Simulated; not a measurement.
S on the 1x1 (0001) surface of hexagonal WC (cut with top plane W), one in a 2x1 cell, energies for each (14.8 Å²). Energies are against ⅛ S8(g), without zero-point or thermal terms; each row is named by its start.

These are PBE (plane waves to 420 eV, PAW) values and carry that method's errors.

**Question.** Which site binds most strongly?
(A) over C at depth 1.4 Å
(B) hollow W-W-W

**Answer.** A, over C at depth 1.4 Å. Adsorption energies: over C at depth 1.4 Å -3.09 eV; hollow W-W-W -2.39 eV.
